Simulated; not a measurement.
Input and output of a self-consistent single point for InGaCuAgSe4 (I-4, 8 atoms in the cell) (unnamed code).

Method: LDA (PW92)+U, PAW files made with PBE (plane waves; the unnamed code).

```yaml
crystal:
  lattice:
    - [-2.91863, 2.91863, 5.66664]
    - [2.91863, -2.91863, 5.66664]
    - [2.91863, 2.91863, -5.66664]
  atoms:
    - { symbol: In, position: [0.50000, 0.50000, 0.00000] }
    - { symbol: Ga, position: [0.75000, 0.25000, 0.50000] }
    - { symbol: Cu, position: [0.00000, 0.00000, 0.00000] }
    - { symbol: Ag, position: [0.25000, 0.75000, 0.50000] }
    - { symbol: Se, position: [0.65441, 0.62618, 0.52969] }
    - { symbol: Se, position: [0.37382, 0.90351, 0.02823] }
    - { symbol: Se, position: [0.09649, 0.12472, 0.47031] }
    - { symbol: Se, position: [0.87528, 0.34559, 0.97177] }
```

Reference input (self-consistent single point, DFT, LDA (PW92), plane waves, PAW files made with PBE): kpoints.mp_grid.grid = 5 5 5; hamiltonian.xc = lda; hamiltonian.pseudopotentials = {kind: paw} (the program's default PAW files); scf.occupations.method = methfessel_paxton; scf.occupations.width = 0.1 eV. This run's input differs from it in these lines:

Unnamed-code input:
```diff
@@ -19,2 +19,6 @@
   pseudopotentials: { paw: { folder: ./paw }, kind: paw }
+  hubbard:
+    sites:
+      - { species: Cu, l: d, u_eff: 2.0 }
+    projectors: ortho-atomic
 scf:
```

Output, abridged:

```
SCF iter   1: F=—  HF=-44715.216836 eV  |F-HF|=—  |Δ(HF+E_count)|=         —  Δρ=4.23e-2  dr2=2.98e0  ethr=2.31e-3  ⟨swp⟩=1.3  Hψ=7340  notcnv=0
all-band conjugate gradients solve this SCF's bands
preconditioner: auto → Resta (q_TF=auto, 2.548 Å⁻¹)
SCF iter   2: F=—  HF=-44714.436169 eV  |F-HF|=—  |Δ(HF+E_count)|=   7.81e-1  S|Δr|=    0.00e0  Δρ=2.65e-2  dr2=7.88e-1  ethr=2.31e-3  ⟨swp⟩=3.5  Hψ=2524  notcnv=0  defer=1
   [... lines left out ...]
SCF iter  10: F=—  HF=-44714.166302 eV  |F-HF|=—  |Δ(HF+E_count)|=   2.49e-6  S|Δr|=    0.00e0  Δρ=2.55e-5  dr2=8.05e-7  ethr=3.97e-9  ⟨swp⟩=2.0  Hψ=1894  notcnv=0  defer=148
SCF iter  11: F=—  HF=-44714.166302 eV  |F-HF|=—  |Δ(HF+E_count)|=   2.91e-7  S|Δr|=    0.00e0  Δρ=1.01e-5  dr2=1.33e-7  ethr=6.29e-10  ⟨swp⟩=2.0  Hψ=2713  notcnv=0  defer=148
SCF iter  12: F=-44714.166302 eV  HF=-44714.166302 eV  |F-HF|=2.14e-8  |Δ(HF+E_count)|=   1.67e-8  S|Δr|=    0.00e0  Δρ=5.33e-6  dr2=3.40e-8  ethr=7.81e-11  ⟨swp⟩=9.4  Hψ=7735  notcnv=0
SCF 1 converged in 12 iterations: F = -44714.166302 eV  dr2 = 3.40e-8
Stability not checked (fill_not_monotonic)
Free energy (F): -44714.166302 eV
Internal energy: -44714.167032 eV  (E = F + TS)
E sigma→0 (E₀):  -44714.166485 eV
Entropy (-TS):   0.000730 eV (0.091 meV/atom)
Fermi energy:    7.783337 eV
--- Forces (eV/Å), atoms counted from 1 ---
  atom   1  In     0.00000000     0.00000000     0.00000000
  atom   2  Ga     0.00000000     0.00000000     0.00000000
  atom   3  Cu    -0.00000000    -0.00000000     0.00000000
  atom   4  Ag    -0.00000000    -0.00000000     0.00000000
   [... lines left out ...]
--- Stress (GPa, compression-positive) ---
       -1.920311      -0.000000      -0.000000
        0.000000      -1.920311      -0.000000
       -0.000000      -0.000000      -1.842425
  P = ⅓ Tr σ = -1.8943 GPa (-18.943 kbar)
  The stress holds the Pulay correction. Without it, at fixed plane waves, as pw.x and ABINIT print it: P = -1.9245 GPa
Occupation matrices written to occupation_matrices
```

The run converged in 12 iterations. Against the reference run the pressure moves little (-1.91 to -1.89 GPa) and the largest force goes from 0.230 to 0.170 eV/Å.

The starting cell comes from a database of computed structures (which also holds hypothetical and non-ambient phases and stackings), without a prior relaxation at this level. Its lattice was rescaled by a random factor within 2.5 % of one. Spin polarisation is off. The U value is a test value, and with U on an open shell several self-consistent states can exist. The unnamed code's pressure includes its estimate of the finite-basis (Pulay) stress. The run gives no clean gap (levels at the Fermi energy touch, overlap or are partly filled at this smearing), which alone does not show that the compound is a metal.

Cost on one core of a shared machine: roughly 30 s.
